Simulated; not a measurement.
Input:

End structure of the (100) surface of beta Mo2N in its 1x1 cell (cut with top plane 4 Mo + 2 N, bottom plane 4 Mo + 2 N), outermost plane spacing 2.13 Å in the ideal cut:

```
CELL_PARAMETERS angstrom
      4.25346     0.00000     0.00000
      0.00000     8.02930     0.00000
      0.00000     0.00000    27.00000
ATOMIC_POSITIONS crystal
  Mo 0.50000 0.72994 0.30731
  Mo 0.50000 0.24533 0.30653
  Mo 0.00000 0.52006 0.30731
  Mo 0.00000 0.00467 0.30653
  N  0.50000 0.98404 0.29703
  N  0.00000 0.26596 0.29703
  Mo 0.00000 0.24360 0.38030
  Mo 0.00000 0.77089 0.38313
  Mo 0.50000 0.00640 0.38030
  Mo 0.50000 0.47911 0.38313
  N  0.00000 0.50512 0.38136
  N  0.50000 0.74488 0.38136
  Mo 0.50000 0.74351 0.46183
  Mo 0.50000 0.26594 0.46108
  Mo 0.00000 0.50649 0.46183
  Mo 0.00000 0.98406 0.46108
  N  0.50000 0.00480 0.45959
  N  0.00000 0.24520 0.45959
  Mo 0.00000 0.24351 0.53817
  Mo 0.00000 0.76594 0.53892
  Mo 0.50000 0.00649 0.53817
  Mo 0.50000 0.48406 0.53892
  N  0.00000 0.50480 0.54041
  N  0.50000 0.74520 0.54041
  Mo 0.50000 0.74360 0.61970
  Mo 0.50000 0.27089 0.61687
  Mo 0.00000 0.50640 0.61970
  Mo 0.00000 0.97911 0.61687
  N  0.50000 0.00512 0.61864
  N  0.00000 0.24488 0.61864
  Mo 0.00000 0.22994 0.69269
  Mo 0.00000 0.74533 0.69347
  Mo 0.50000 0.02006 0.69269
  Mo 0.50000 0.50467 0.69347
  N  0.00000 0.48404 0.70297
  N  0.50000 0.76596 0.70297
```

Model: 36-atom slab, Mo24N12, 10.6 Å thick at the start, 9x5x1 mesh, Fermi-Dirac 0.1 eV, dipole correction, all atoms relaxed; start symmetry kept, larger cells not searched; no spin, no spin-orbit, no U.

Q: What work function of the top face does PBE give?

A: 4.00 eV

Q: What surface energy (mean of both faces) does PBE give?

A: 1.88 J/m^2
